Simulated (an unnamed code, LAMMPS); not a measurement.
# Si well of 12 atomic layers along [001] in random Si0.5Ge0.5, Ge share that oscillates in the well

Cell 16.85 × 16.85 × 49.89 Å, Si416Ge232, 648 atoms. Prepared with Tersoff's 1989 multicomponent potential (SiCGe.tersoff) (LAMMPS): minimisation. 

The cell was held fixed in both steps, under tension in both methods, so only atomic positions are compared. That structure was relaxed on with PBE, support functions at accuracy medium on the grid of 370 eV (unnamed code). Basis: localised support functions (accuracy medium) on a full density matrix. k-points: zone centre alone; occupations: Fermi-Dirac, 0.010 eV; spin polarisation not allowed. No spin-orbit coupling.

**Question.** What does DFT change in the classical structure?

**Answer.** The energy falls by 0.4 meV an atom over 3 steps; atoms move by 0.014 Å root mean square, 0.04 Å at most.
```tsv
quantity	classical minimum	after DFT steps
4-fold atoms (%)	100.0	100.0
spread of bond angles (°)	1.2	1.4
```
